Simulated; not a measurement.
An input for (CdS)13/(CdSe)5 zinc blende (111) superlattice on CdS (CdS and CdSe held in this type, which need not be the stable form):

Input:
```yaml
crystal:
  lattice:
    - [4.190797747, -0.000000029, 0.0]
    - [-2.095398849, 3.629337326, 0.0]
    - [0.0, 0.0, 62.912921757]
  atoms:
    - { symbol: Cd, position: [0.0, 0.0, 0.0] }
    - { symbol: S, position: [0.0, 0.0, 0.0407911] }
    - { symbol: Cd, position: [0.3333333, 0.6666667, 0.0543881] }
    - { symbol: S, position: [0.3333333, 0.6666667, 0.0951792] }
    - { symbol: Cd, position: [0.6666667, 0.3333333, 0.1087763] }
    - { symbol: S, position: [0.6666667, 0.3333333, 0.1495674] }
    - { symbol: Cd, position: [0.0, 0.0, 0.1631644] }
    - { symbol: S, position: [0.0, 0.0, 0.2039555] }
    - { symbol: Cd, position: [0.3333333, 0.6666667, 0.2175525] }
    - { symbol: S, position: [0.3333333, 0.6666667, 0.2583436] }
    - { symbol: Cd, position: [0.6666667, 0.3333333, 0.2719407] }
    - { symbol: S, position: [0.6666667, 0.3333333, 0.3127318] }
    - { symbol: Cd, position: [0.0, 0.0, 0.3263288] }
    - { symbol: S, position: [0.0, 0.0, 0.3671199] }
    - { symbol: Cd, position: [0.3333333, 0.6666667, 0.3807169] }
    - { symbol: S, position: [0.3333333, 0.6666667, 0.421508] }
    - { symbol: Cd, position: [0.6666667, 0.3333333, 0.4351051] }
    - { symbol: S, position: [0.6666667, 0.3333333, 0.4758962] }
    - { symbol: Cd, position: [0.0, 0.0, 0.4894932] }
    - { symbol: S, position: [0.0, 0.0, 0.5302843] }
    - { symbol: Cd, position: [0.3333333, 0.6666667, 0.5438813] }
    - { symbol: S, position: [0.3333333, 0.6666667, 0.5846724] }
    - { symbol: Cd, position: [0.6666667, 0.3333333, 0.5982695] }
    - { symbol: S, position: [0.6666667, 0.3333333, 0.6390606] }
    - { symbol: Cd, position: [0.0, 0.0, 0.6526576] }
    - { symbol: S, position: [0.0, 0.0, 0.6934487] }
    - { symbol: Cd, position: [0.3333333, 0.6666667, 0.7070457] }
    - { symbol: Se, position: [0.3333333, 0.6666667, 0.7509889] }
    - { symbol: Cd, position: [0.6666667, 0.3333333, 0.7656366] }
    - { symbol: Se, position: [0.6666667, 0.3333333, 0.8095797] }
    - { symbol: Cd, position: [0.0, 0.0, 0.8242274] }
    - { symbol: Se, position: [0.0, 0.0, 0.8681706] }
    - { symbol: Cd, position: [0.3333333, 0.6666667, 0.8828183] }
    - { symbol: Se, position: [0.3333333, 0.6666667, 0.9267614] }
    - { symbol: Cd, position: [0.6666667, 0.3333333, 0.9414091] }
    - { symbol: Se, position: [0.6666667, 0.3333333, 0.9853523] }
basis:
  ecutwfc: 420
  ecutrho_ratio: 4
  xc_grid: 2
kpoints:
  mp_grid: { grid: [9, 9, 1] }
hamiltonian:
  xc: pbe
  dispersion: none
  pseudopotentials: { kind: paw }
scf:
  n_extra_bands: 32
  occupations: { method: fermi_dirac, width: 0.01 }
output:
  forces: true
  stress: true
  eigenstates:
    kpoints:
      - [0, 0, 0]
      - [0, 0, 0.5]
      - [0.333333333333, 0.333333333333, 0]
      - [0.5, 0, 0]
    e_range: [-4.0, 6.0]
    localisation: true
relax:
  f_tol: 0.02
  max_steps: 60
  cell: { fix: [a, b, angles], stress_tol: 0.08 }
```

The numbers are results of PBE (plane waves to 420 eV, PAW), not measurements. Spin–orbit coupling is left out. Its k-point mesh 9×9×1, Fermi–Dirac width 0.01 eV.

**Question.** What does the end of the output print (band table and long remarks left out, numbers rounded to eight decimals)?

**Answer.** 
```
SCF converged after 4 iterations
Free energy (F): -187675.464307 eV
Harris-Foulkes:  -187675.464307 eV  (|F-HF|=1.16e-9)
Internal energy: -187675.464307 eV  (E = F + TS)
E sigma→0 (E₀):  -187675.464307 eV
Fermi energy:    7.272578 eV
--- Per-component energies (eV) ---
  E_band       = -11243.635746
  E_kinetic    = 11060.165370
  E_local      = -133472.972561  (includes V_loc(G=0)·N_el)
  E_nonlocal   = -2003.041372
  E_hartree    = 63739.824114
  E_xc         = -4959.652729
  E_vxc        = -5609.596215  (∫ρ·V_xc dr)
  E_paw        = -90863.899111  (= ΣΔE_a)
  E_vpaw       = -8697.835856  (= ΣTr[D̂ρ^β])
  E_aug_tail   = -0.002634  (compensation charges beyond the density's cutoff)
  E_ewald      = -31175.885383
  E_smearing   = 0.000000  (= −TS)
  E_closure    = 0.000000  (closes the sum)
  Σ components = -187675.464307   (vs F -187675.464307, Δ=0.00e0)
--- Forces (eV/Å), atoms counted from 1 ---
  atom   1  Cd    0.00000000    0.00000000     0.00514264
  atom   2  S     0.00000000     0.00000000    -0.00521299
  atom   3  Cd     0.00000000    0.00000000     0.00541416
  atom   4  S      0.00000000     0.00000000    -0.00493904
  atom   5  Cd    0.00000000    0.00000000     0.00495269
  atom   6  S     0.00000000     0.00000000    -0.00458054
  atom   7  Cd     0.00000000    0.00000000     0.00532562
  atom   8  S      0.00000000     0.00000000    -0.00486847
  atom   9  Cd     0.00000000    0.00000000     0.00536580
  atom  10  S     0.00000000     0.00000000    -0.00506163
  atom  11  Cd    0.00000000    0.00000000     0.00533835
  atom  12  S      0.00000000     0.00000000    -0.00521174
  atom  13  Cd    0.00000000    0.00000000     0.00528155
  atom  14  S      0.00000000     0.00000000    -0.00533598
  atom  15  Cd     0.00000000    0.00000000     0.00521004
  atom  16  S     0.00000000     0.00000000    -0.00542982
  atom  17  Cd     0.00000000    0.00000000     0.00512958
  atom  18  S      0.00000000     0.00000000    -0.00546784
  atom  19  Cd     0.00000000    0.00000000     0.00505411
  atom  20  S     0.00000000     0.00000000    -0.00541161
  atom  21  Cd     0.00000000    0.00000000     0.00496346
  atom  22  S     0.00000000     0.00000000    -0.00524897
  atom  23  Cd    0.00000000    0.00000000     0.00480292
  atom  24  S      0.00000000     0.00000000    -0.00588411
  atom  25  Cd     0.00000000    0.00000000     0.00538901
  atom  26  S      0.00000000     0.00000000    -0.00424221
  atom  27  Cd     0.00000000    0.00000000     0.00256616
  atom  28  Se     0.00000000     0.00000000    -0.00276554
  atom  29  Cd     0.00000000    0.00000000     0.00189383
  atom  30  Se     0.00000000     0.00000000    -0.00213459
  atom  31  Cd     0.00000000    0.00000000     0.00102782
  atom  32  Se    0.00000000     0.00000000    -0.00114312
  atom  33  Cd     0.00000000    0.00000000     0.00075104
  atom  34  Se    0.00000000     0.00000000    -0.00047529
  atom  35  Cd     0.00000000    0.00000000     0.00113418
  atom  36  Se     0.00000000     0.00000000    -0.00133118
  max |Σ_I F_I| component: 1.73e-6 eV/Å
--- Stress (GPa, compression-positive) ---
        1.094187      0.000000       0.000000
        0.000000       1.094187      0.000000
        0.000000      0.000000      -0.009764
  P = ⅓ Tr σ = 0.7262 GPa (7.262 kbar)
--- Relaxed structure (5 steps of the walk, 5 accepted, 1 SCFs on fresh bases) ---
  F+E_penalty+E_count = -187675.46430737 eV   max|allowed force component| = 5.884e-3 eV/Å   (the final SCF, on the basis selected at the relaxed cell)
  cell:  # Å, volume = 958.6832 Å³
    - [4.19079775, -2.86450817e-8, 0.0]
    - [-2.09539885, 3.62933733, 0.0]
    - [0.0, 0.0, 63.03054920]
  atoms:
    - { symbol: Cd, position: [0.0, 0.0, 0.00094912] }
    - { symbol: S, position: [0.0, 0.0, 0.04151789] }
    - { symbol: Cd, position: [0.33333333, 0.66666667, 0.05512545] }
    - { symbol: S, position: [0.33333333, 0.66666667, 0.09581981] }
    - { symbol: Cd, position: [0.66666667, 0.33333333, 0.10942428] }
    - { symbol: S, position: [0.66666667, 0.33333333, 0.15011443] }
    - { symbol: Cd, position: [0.0, 0.0, 0.16371541] }
    - { symbol: S, position: [0.0, 0.0, 0.20440828] }
    - { symbol: Cd, position: [0.33333333, 0.66666667, 0.21801026] }
    - { symbol: S, position: [0.33333333, 0.66666667, 0.25870459] }
    - { symbol: Cd, position: [0.66666667, 0.33333333, 0.27230742] }
    - { symbol: S, position: [0.66666667, 0.33333333, 0.31300254] }
    - { symbol: Cd, position: [0.0, 0.0, 0.32660575] }
    - { symbol: S, position: [0.0, 0.0, 0.36730106] }
    - { symbol: Cd, position: [0.33333333, 0.66666667, 0.38090401] }
    - { symbol: S, position: [0.33333333, 0.66666667, 0.42159900] }
    - { symbol: Cd, position: [0.66666667, 0.33333333, 0.43520108] }
    - { symbol: S, position: [0.66666667, 0.33333333, 0.47589529] }
    - { symbol: Cd, position: [0.0, 0.0, 0.48949608] }
    - { symbol: S, position: [0.0, 0.0, 0.53018919] }
    - { symbol: Cd, position: [0.33333333, 0.66666667, 0.54378866] }
    - { symbol: S, position: [0.33333333, 0.66666667, 0.58448065] }
    - { symbol: Cd, position: [0.66666667, 0.33333333, 0.59807922] }
    - { symbol: S, position: [0.66666667, 0.33333333, 0.63877083] }
    - { symbol: Cd, position: [0.0, 0.0, 0.65236854] }
    - { symbol: S, position: [0.0, 0.0, 0.69306748] }
    - { symbol: Cd, position: [0.33333333, 0.66666667, 0.70668156] }
    - { symbol: Se, position: [0.33333333, 0.66666667, 0.74911009] }
    - { symbol: Cd, position: [0.66666667, 0.33333333, 0.76563566] }
    - { symbol: Se, position: [0.66666667, 0.33333333, 0.80792318] }
    - { symbol: Cd, position: [0.0, 0.0, 0.82446426] }
    - { symbol: Se, position: [0.0, 0.0, 0.86675151] }
    - { symbol: Cd, position: [0.33333333, 0.66666667, 0.88329777] }
    - { symbol: Se, position: [0.33333333, 0.66666667, 0.92558264] }
    - { symbol: Cd, position: [0.66666667, 0.33333333, 0.94212629] }
    - { symbol: Se, position: [0.66666667, 0.33333333, 0.98440385] }
```

Cost: very roughly 27 core-minutes.
